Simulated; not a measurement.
Surface energy of the (111) surface of C49 TiSi2 in its 1x1 cell (cut with top plane Si + Ti, bottom plane Si + Ti), outermost plane spacing 0.11 Å in the ideal cut, worked from total energies, which count from the potentials' own zero.

Computed with r2SCAN, at the PBE geometry (plane waves to 500 eV, PAW).

Model: 30-atom slab, Si20Ti10, 11.7 Å thick at the start, 8x6x1 mesh, Fermi-Dirac 0.1 eV, dipole correction, single point; on the structure that PBE left under its start's symmetry; no spin, no spin-orbit, no U.

| quantity | value |
|---|---|
| slab, Si20Ti10 | -37833.8695 eV |
| bulk cell, Si4Ti2, on the slab's in-plane mesh | -7568.3111 eV |
| area of one face | 34.748 Å² |

### Question
What surface energy follows, as the mean over the slab's two faces?

### Answer
the slab holds N = 5 bulk cells, so E(slab) − N·E(bulk) = 7.686 eV. Divided by 2A = 69.50 Å² this is 110.6 meV/Å², and with 1 eV/Å² = 16.02 J/m², γ = 1.77 J/m².
